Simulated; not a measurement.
Energy of InSe (space group No. 187) less that of InSe (space group No. 160), by level of theory

No measured value is used here.

| level (code) | value (meV/atom) |
|---|---|
| LDA | 0 |
| PBEsol | 0 |
| r²SCAN-D4 | 0 |
| r²SCAN+rVV10 | 0 |

LDA: LDA has no dispersion term either, though it tends to give short spacings of layers, chains or molecules. LDA, PBEsol, r²SCAN-D4, r²SCAN+rVV10: the relaxation could not lower the start's symmetry, so the cell can be a saddle point above a distorted one. PBEsol: the cell comes from a level without a dispersion term, which matters for the spacing of layers, chains or molecules. Values are at the level's own relaxed cell. The program's density-functional and Hartree–Fock values are scalar-relativistic unless marked +SOC, with PAW data made under PBE.

The program is a first-principles code.
